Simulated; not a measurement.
Worked calculations on one periodic cell of amorphous Si$_{24}$O$_{48}$C: Si24O48C, 73 atoms, volume 1119.2 Å³, made by a melt-quench on the CHGNet potential and relaxed with DFT. Method: PBE, scalar-relativistic without spin-orbit coupling (plane waves to 420 eV, PAW). Sampling: a 2×2×2 Γ-centred mesh; Fermi-Dirac width 0.02 eV; no spin polarisation. The cell is small and was quenched far faster than a real film, so it is one sample of the glass.

Q: What are its mass density and number density?

A: Mass: 24 × 28.085 + 48 × 15.999 + 1 × 12.011 = 1454.0 u. With 1 u/Å³ = 1.66054 g/cm³ the density is 1454.0 × 1.66054 / 1119.2 = 2.16 g/cm³; the number density is 73 / 1119.2 = 0.0652 atoms/Å³.

Cut-offs for bonds: Si-Si 2.60 Å, Si-O 1.90 Å, Si-C 2.19 Å, O-O 1.58 Å, O-C 1.70 Å, C-C 1.78 Å. Two cations that share two anions don't count as bonded, nor two that share one unless they lie closer than Si-Si 2.38 Å, Si-C 2.00 Å, C-C 1.63 Å. Counted neighbours: Si: 2 with 2, 22 with 4; O: 1 with 1, 47 with 2; C: 1 with 3.

Q: Set the mean coordination against the 8 − N rule, and count mechanical constraints (r/2 for stretching, 2r − 3 for bending at each atom with r ≥ 2) against the 3 degrees of freedom.

A: The rule gives (24 × 4 + 48 × 2 + 1 × 4)/73 = 2.68; the cell has 190/73 = 2.60. Summing the constraints over the counted atoms gives 257.0/73 = 3.52 per atom, so by this count the network is rigid and over-constrained. The count takes every angle as intact, which overstates rigidity where angles are soft (at bridging oxygen, at over-coordinated atoms).

Four energies for an added electron at PBE on the zone centre alone (charged cells in a uniform background, spin-polarised): neutral at the neutral geometry -42815.797 eV; charged at the neutral geometry -42809.414 eV; charged and relaxed -42810.097 eV; neutral at the charged geometry -42814.356 eV.

Q: Find the two relaxation energies and their sum, the reorganisation energy.

A: On charging: -42809.414 − (-42810.097) = 0.68 eV. On discharging: -42814.356 − (-42815.797) = 1.44 eV. The sum is 2.12 eV. Each difference is between equal charges, so the background's constant drops out. The carrier's level spreads over 5 atoms' worth; a large sum goes with a carrier that has localised and pulled its neighbours along.

Four energies for a hole at PBE on the zone centre alone (charged cells in a uniform background, spin-polarised): neutral at the neutral geometry -42815.797 eV; charged at the neutral geometry -42818.354 eV; charged and relaxed -42819.411 eV; neutral at the charged geometry -42814.613 eV.

Q: Find the two relaxation energies and their sum, the reorganisation energy.

A: On charging: -42818.354 − (-42819.411) = 1.06 eV. On discharging: -42814.613 − (-42815.797) = 1.18 eV. The sum is 2.24 eV. Each difference is between equal charges, so the background's constant drops out. The carrier's level spreads over 3 atoms' worth; a large sum goes with a carrier that has localised and pulled its neighbours along.
